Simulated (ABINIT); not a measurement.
**Several settings converged on TiB2 (P6mm, 3 atoms in the cell)**

```yaml
crystal:
  lattice:
    - [1.50743, -2.61094, 0.00000]
    - [1.50743, 2.61094, 0.00000]
    - [0.00000, 0.00000, 3.21385]
  atoms:
    - { symbol: Ti, position: [0.00000, 0.00000, 0.01556] }
    - { symbol: B, position: [0.33333, 0.66667, 0.50000] }
    - { symbol: B, position: [0.66667, 0.33333, 0.50000] }
```

Base method: PBE, norm-conserving pseudopotentials (PseudoDojo nc-sr-05 PBE standard) (plane waves; ABINIT).

Base settings: pseudos = [Ti.upf, B.upf]; ecut = 42 Ha; occopt = 3; tsmear = 0.1 eV; ngkpt = 5 5 4; nshiftk = 1; shiftk = 0 0 0; potentials = PseudoDojo nc-sr-05 PBE standard; nband = 14; kptopt = 1.

The count of work is k-points × plane waves × bands × iterations; it is no time. Core times come from one kind of shared machine, to one figure; runs under 30 s give none.

**The cutoff for other potential files**

Level: DFT, PBE, plane waves, norm-conserving pseudopotentials (PseudoDojo nc-fr-04 PBE standard).

In this ladder: potentials = PseudoDojo nc-fr-04 PBE standard.

The second cell is the first with its lattice scaled by 0.98.

The mesh stays at the base's, so the ladder's end is converged at best in this setting alone.

Only quantities that move along the ladder and can be compared are tabulated.

| ecut | free energy less the last step's (meV/atom) | energy of the compressed cell less the first (meV/atom) | pressure (GPa) | largest difference of a force vector from the last step's (eV/Å) | count of work / last | core time / last (rough) |
|---|---|---|---|---|---|---|
| 19 Ha | 1136.62 | 28.35 | -68.35 | 0.170 | 0.092 | – |
| 23 Ha | 394.98 | 46.82 | -29.72 | 0.076 | 0.12 | – |
| 29 Ha | 49.55 | 39.98 | -2.75 | 0.020 | 0.17 | – |
| 36 Ha | 2.31 | 40.88 | 3.95 | 0.000 | 0.26 | – |
| 42 Ha | 0.53 | 40.85 | 4.41 | 0.000 | 0.33 | 0.4 |
| 50 Ha | 0.40 | 40.85 | 4.41 | 0.000 | 0.42 | 0.4 |
| 63 Ha | 0.19 | 40.84 | 4.42 | 0.000 | 0.60 | 0.7 |
| 84 Ha | 0.00 | 40.83 | 4.41 | 0.000 | 1.0 | 1 |

Coarsest ecut that holds the free energy within 5 meV/atom of the last step, with all finer ones: 36 Ha, at 0.26 of the last step's count of work; the step before is off by 50 meV/atom.

Coarsest ecut that holds the energy of the compressed cell less the first within 0.5 meV/atom of the last step, with all finer ones: 36 Ha, at 0.26 of the last step's count of work; the step before is off by 0.85 meV/atom.

Coarsest ecut that holds the forces within 0.005 eV/Å of the last step, with all finer ones: 36 Ha, at 0.26 of the last step's count of work; the step before is off by 0.020 eV/Å.

The energy difference between the two cells stays within 1 meV/atom of the last step's from 29 Ha on, the total only from 42 Ha on: much of the error is common to both cells and cancels.

At the lowest cutoff the pressure lies 72.8 GPa under the last step's, the usual sign of Pulay stress in an incomplete plane-wave basis.

**The setting fft**

The mesh stays at the base's, so the ladder's end is converged at best in this setting alone.

Only quantities that move along the ladder and can be compared are tabulated.

```tsv
boxcutmin	free energy less the last step's (meV/atom)	pressure (GPa)
1.2	-0.79	4.47
1.5	0.00	4.33
1.8	0.00	4.33
2.5	0.00	4.33
```

Coarsest boxcutmin that holds the pressure within 0.05 GPa of the last step, with all finer ones: 1.5; the step before is off by 0.14 GPa.

Coarsest boxcutmin that holds the free energy within 0.5 meV/atom of the last step, with all finer ones: 1.5; the step before is off by 0.79 meV/atom.

On the base run: the starting cell has typed, rounded lattice constants, without a prior relaxation at this level. Its lattice was rescaled by up to half a per cent. One atom was moved a little off its site on purpose. Spin polarisation is off. In the base run, with a pressure of about 4 GPa the cell is away from its equilibrium volume at this level. Without a gap this mesh is coarse (it stands for a supercell whose shortest vector is 13 Å).
